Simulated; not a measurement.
Base system: Si in the diamond structure (space group Fd-3m, No. 227; a = 5.434 Å).

The other end (x = 1) is Ge in the diamond structure (space group Fd-3m, No. 227): 22.86 Å³/atom, gap zero.

Level of theory: PBEsol, no spin-orbit coupling.

For the base:

| Property | Result |
|---|---|
| Valence-band top at Γ | 0.00, 0.00, 0.00 eV |
| Band gap | 0.47 eV |

The change: Ge replaces 75.0 % of the Si, ordered in a cell of 4 atoms (starting symmetry P-4m2) and fully relaxed.

Starting cell:

```xyz
4
Lattice="0.0000 -2.8088 -2.8088 0.0000 -2.8088 2.8088 -5.6175 0.0000 0.0000" Properties=species:S:1:pos:R:3 pbc="T T T"
Si    -2.8088     0.0000     0.0000
Ge     0.0000    -2.8088     0.0000
Ge    -1.4044    -1.4044    -1.4044
Ge    -4.2131    -4.2131    -1.4044
```

Question: What does the calculation give for the valence-band top at Γ after the change?

Answer: The valence-band top at Γ (three highest levels, from the VBM) goes from 0.00, 0.00, 0.00 eV to 0.00, 0.00, -0.06 eV.

Question: Estimate the effect on the band gap.

Answer: The band gap shrinks by 0.254 eV (0.47 eV → 0.21 eV).

Question: Predict the new deviation of the volume from the linear.

Answer: The deviation of the volume from the linear (Vegard-type) interpolation comes out as -0.7 %.

Each cell is one ordered arrangement of few atoms, which overstates ordering effects compared with a random alloy. Stability against distortions was not tested. The zero or small gap of SiGe3 and Ge can change with the level of theory.
